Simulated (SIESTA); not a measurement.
Input and output of a self-consistent single point for PtTe2 (P-3m1, 3 atoms in the cell) (SIESTA).

Level of theory: SIESTA with LDA PW92, numerical atomic orbitals DZP, PseudoDojo LDA standard norm-conserving potentials (rewritten from UPF to PSML).

```
PtTe2
1.0
    2.01500    -3.49008     0.00000
    2.01500     3.49008     0.00000
    0.00000     0.00000     5.22000
Te Pt
2 1
Direct
  0.33333   0.66667   0.25400
  0.66667   0.33333   0.74600
  0.00000   0.00000   0.00000
```

Reference input (self-consistent single point, DFT, GGA PBE, numerical atomic orbitals DZP, PseudoDojo PBE standard norm-conserving potentials (rewritten from UPF to PSML)): XC.functional = GGA; XC.authors = PBE; potentials = PseudoDojo PBE standard; PAO.BasisSize = DZP; PAO.EnergyShift = 0.005 Ry; MeshCutoff = 300 Ry; kgrid.MonkhorstPack = 10 10 7; OccupationFunction = MP; OccupationMPOrder = 0; ElectronicTemperature = 0.2 eV; MaxSCFIterations = 150; SCF.Mixer.Method = Broyden. This run's input differs from it in these lines:

```diff
@@ -1,2 +1,2 @@
-# files in the folder: Te.psml Pt.psml (PseudoDojo PBE standard)
+# files in the folder: Te.psml Pt.psml (PseudoDojo LDA standard)
 SystemName  PtTe2
@@ -23,4 +23,4 @@
 
-XC.functional                GGA
-XC.authors                   PBE
+XC.functional                LDA
+XC.authors                   PW92
 PAO.BasisSize                DZP
```

Output (repeated stretches shortened):

```
        iscf     Eharris(eV)        E_KS(eV)     FreeEng(eV)     dDmax    Ef(eV) dHmax(eV)
   scf:    1    -9203.407090    -9234.500228    -9234.505809  0.772928 -2.241450 20.590100
   scf:    2    -9246.216129    -9245.367059    -9245.394240  0.409149 -3.223368  2.040047
   scf:    3    -9245.576351    -9245.492380    -9245.518943  0.041275 -3.264364  1.363725
   scf:    4    -9245.606195    -9245.563314    -9245.589339  0.098398 -3.457742  0.173402
   scf:    5    -9245.562474    -9245.565057    -9245.591396  0.006407 -3.482472  0.214686
   scf:    6    -9245.566446    -9245.566260    -9245.592517  0.004083 -3.475396  0.010002
   scf:    7    -9245.566207    -9245.566236    -9245.592512  0.000578 -3.474424  0.026396
   scf:    8    -9245.566207    -9245.566234    -9245.592543  0.000720 -3.475285  0.003814
   scf:    9    -9245.566226    -9245.566230    -9245.592544  0.000108 -3.475159  0.000764
   scf:   10    -9245.566227    -9245.566229    -9245.592544  0.000026 -3.475152  0.000384
SCF Convergence by DM+H criterion
max |DM_out - DM_in|         :     0.0000259527
max |H_out - H_in|      (eV) :     0.0003842506
SCF cycle converged after 10 iterations

Using DM_out to compute the final energy and forces

siesta: E_KS(eV) =            -9245.5662

siesta: E_KS - E_eggbox =     -9245.5662

siesta: Atomic forces (eV/Ang):
     1    0.000000   -0.000000    0.663992
     2    0.000000    0.000000   -0.663992
     3   -0.000000    0.000000    0.000000
   Tot   -0.000000    0.000000   -0.000000
   Max    0.663992
   Res    0.313009    sqrt( Sum f_i^2 / 3N )
   Max    0.663992    constrained

Stress tensor Voigt[x,y,z,yz,xz,xy] (kbar):      -17.36      -17.36      -28.34        0.00        0.00       -0.00
(Free)E + p*V (eV/cell)    -9244.6293
Target enthalpy (eV/cell)    -9245.5925

   [... lines left out ...]
siesta: FreeEng =     -9245.592544
   [... lines left out ...]
siesta:    -0.010836    0.000000    0.000000
siesta:    -0.000000   -0.010836    0.000000
siesta:     0.000000    0.000000   -0.017686

siesta: Cell volume =         73.419467 Ang**3

siesta: Pressure (static):
siesta:                Solid            Molecule  Units
siesta:           0.00014289          0.00022721  Ry/Bohr**3
siesta:           0.01311920          0.02086143  eV/Ang**3
siesta:          21.01928269         33.42370051  kBar
```

The run converged in 10 iterations. Against the reference run the pressure goes from 8.80 to 2.10 GPa and the largest force goes from 1.064 to 0.664 eV/Å.

The starting cell has typed, rounded lattice constants, without a prior relaxation at this level. Spin polarisation is off. Values carry the incompleteness of an atom-centred basis.
